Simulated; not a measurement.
## Amorphous silicon nitride (Si30N40)

Preparation: random packing, a CHGNet melt and quench, and a DFT relaxation. N atoms were pushed apart under 1.9 Å during the dynamics, to hinder bonds among them. The hot cell started wider than the set density and was brought back towards it in steps. It is the lowest in DFT energy of 2 quenches. It is a model cell: composition and starting density were chosen by hand, and all elements were melted together. No dispersion term was used.

Methods: PBE, scalar-relativistic without spin-orbit coupling; r2SCAN, scalar-relativistic without spin-orbit coupling; HSE06, scalar-relativistic without spin-orbit coupling. Geometry, pressure, stress and energy are those of the PBE run. Its sampling: a 2×2×2 Γ-centred mesh; Fermi-Dirac width 0.02 eV; no spin polarisation. Other functionals are single points at the zone centre (r2SCAN at 500 eV; exact exchange cut at the cell's faces), free to take moments where seeds were set. At PBE the levels at the filled edge of the gap are localised (band-tail or defect states), and the nearest spread-out levels lie 2.7 eV apart at the zone centre.

```json
{
 "number_of_atoms_in_the_cell": "70",
 "Density (held, not predicted)": "2.76 g/cm³",
 "volume_per_atom": "12.07 Å³",
 "Pressure on a 2×2×2 Γ-centred mesh": "-5.08 GPa",
 "Largest force and stress component on that mesh (the relaxation ran on the zone centre alone)": "0.07 eV/Å and 5.1 GPa",
 "Energy relative to beta Si3N4 (lowest mix at this level among the phases computed, not always the ambient ones)": "0.361 eV/atom",
 "Level gap on a 2×2×2 Γ-centred mesh (PBE)": "2.28 eV",
 "Level gap at the zone centre (PBE)": "2.29 eV",
 "Level gap at the zone centre (r2SCAN)": "2.72 eV",
 "Level gap at the zone centre (HSE06)": "3.61 eV"
}
```

Bonds are counted up to Si-Si 2.60 Å, Si-N 2.34 Å, N-N 1.70 Å. Two cations that share two anions don't count as bonded, nor two that share one unless they lie closer than Si-Si 2.38 Å.

- Mean coordination of Si by anions = 4.07 (28 with 4, 2 with 5)
- Mean coordination of N = 3.05 (1 with 2, 36 with 3, 3 with 4)
- Mean Si-N bond = 1.790 Å (spread 0.085 Å, 122 counted)
- Bond angle at Si = mean 109.1°, spread 16.0°

Its density started from a set value of 2.76 g/cm³. The simulated quench (nominally 150 K/ps over its main leg) is rapid and tends to freeze in more defects than a deposited or slowly cooled glass has. One small periodic cell is one sample of the glass; other quenches scatter about these values. The volume was held where the preparation left it and the shape relaxed, at a PBE pressure of -5.1 GPa (tension). Stress components on the final sampling reach 5.1 GPa.
